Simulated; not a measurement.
System: quartz-high SiO2 (high-temperature phase). Method: PBEsol (PAW).

Settings: plane-wave cutoff 520 eV, 12×12×6 k mesh (along the axes of the cell as run), Fermi–Dirac smearing 0.01 eV, scalar-relativistic PAW data made under PBE.

Shape and atoms are relaxed at each volume.

Pressure at four volumes; x = ln(V/13.807 Å³). One pressure is withheld.

| V (Å³/atom) | x | P (GPa) |
|---|---|---|
| 13.255 | -0.0408 | 5.71 |
| 13.807 | 0.0000 | -0.01 |
| 14.083 | 0.0198 | -2.61 |
| 14.359 | 0.0392 | ? |

Task: Pass a parabola P(x) through the three rows shown, estimate the bulk modulus and its pressure derivative near zero pressure, and predict the withheld pressure.

Result: Slopes between the rows: (-0.01 − (5.71))/(0.0000 − (-0.0408)) = -140.20 and (-2.61 − (-0.01))/(0.0198 − (0.0000)) = -131.31 GPa. Their difference over the span 0.0606 is c = 8.89/0.0606 = 146.7 GPa, so P(x) = 5.71 + (-140.20)(x − (-0.0408)) + 146.7 (x − (-0.0408))(x − (0.0000)). At the middle row B = −dP/dx = −[-140.20 + 146.7 × 0.0408] = 134.2 GPa, and B′ = dB/dP = 2c/B = 2.2. At x = 0.0392 the parabola gives -5.05 GPa; the run gives -5.04 GPa. The Birch–Murnaghan fit to the energies at all volumes has B0 = 134 GPa and B′ = 2.3.

Note: symmetry holds this phase in the static calculation, where it need not be a minimum; held by symmetry at 0 K, a high-temperature phase can be a saddle point.

The program is a quantum-chemistry and plane-wave code.
